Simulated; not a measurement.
**Fe, magnetic orders**

Base system: Fe in the hcp (Mg type) structure (space group P6_3/mmc, No. 194; non-magnetic; a cell from a computed database, its experimental status unchecked).

```
Fe
1.0
    2.42886     0.00000     0.00000
   -1.21443     2.10346     0.00000
    0.00000     0.00000     3.84158
Fe
2
Direct
  0.33333   0.66667   0.25000
  0.66667   0.33333   0.75000
```

Each order is relaxed in cell and atoms; arrows give the starting signs on the magnetic atoms.

Computed with PBEsol (PAW, no SOC).

Notes on the quantities. space group: of the atoms, moments ignored; energy relative to the base: σ→0; to 0.01 eV only: unlike meshes or grids.

```json
[
 {"change": "base", "space group": "P6_3/mmc (No. 194)", "energy relative to the base": "0.00 eV/atom", "shortest interatomic distance": "2.378 Å"},
 {"change": "↑↓↑↓ start, q = (0, 1/2, 1/2), 4 atoms", "space group": "Cmcm (No. 63)", "energy relative to the base": "0.00 eV/atom", "shortest interatomic distance": "2.377 Å"},
 {"change": "↑↓↓↑ start, q = (0, 1/2, 0), 4 atoms", "space group": "Cmcm (No. 63)", "energy relative to the base": "-0.01 eV/atom", "shortest interatomic distance": "2.386 Å"},
 {"change": "↑↓↑↓ start, q = (0, 1/2, 0), 4 atoms", "space group": "P6_3/mmc (No. 194)", "energy relative to the base": "0.00 eV/atom", "shortest interatomic distance": "2.378 Å"},
 {"change": "non-magnetic", "space group": "P6_3/mmc (No. 194)", "energy relative to the base": "0.00 eV/atom", "shortest interatomic distance": "2.378 Å"},
 {"change": "↑↓ start, q = (0, 0, 0), 2 atoms", "space group": "P6_3/mmc (No. 194)", "energy relative to the base": "0.00 eV/atom", "shortest interatomic distance": "2.378 Å"},
 {"change": "↑↓↑↓ start, q = (0, 0, 1/2), 4 atoms", "space group": "P6_3/mmc (No. 194)", "energy relative to the base": "0.00 eV/atom", "shortest interatomic distance": "2.378 Å"}
]
```

Other magnetic orders, which the real material may have, were not ruled out. Whether these cells are dynamically stable was not tested. Starting moments died away, wholly or in part, for ↑↓↑↓ start, q = (0, 1/2, 1/2), 4 atoms, the base, ↑↓↑↓ start, q = (0, 1/2, 0), 4 atoms and ↑↓ start, q = (0, 0, 0), 2 atoms and more; another magnetic solution may exist. Spin-polarised in the final run: ↑↓↓↑ start, q = (0, 1/2, 0), 4 atoms; the other runs are not. This is not the structure that Fe has at room temperature and ambient pressure.
